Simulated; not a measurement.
```yaml
crystal:
  lattice:
    - [4.12047, 0.00000, 0.00000]
    - [0.00000, 4.12047, 0.00000]
    - [2.06024, -2.06024, 3.04836]
  atoms:
    - { symbol: P, position: [0.25000, 0.25000, 0.50000] }
    - { symbol: In, position: [0.00000, 0.00000, 0.00000] }
```

No spin polarisation.

Method: PBE, spin-orbit coupling left out. Settings: 10×10×10 k-points, 0.05 eV Fermi–Dirac smearing.

Q: Predict the gap character, band gap and in-plane stress.

A: 
* **Gap character**: direct at Γ
* **Band gap**: 0.48 eV
* **Mean in-plane stress (compression positive)**: +2.0 GPa

Relaxations keep the symmetry of their start, so a distortion to a lower symmetry or another phase is not found.
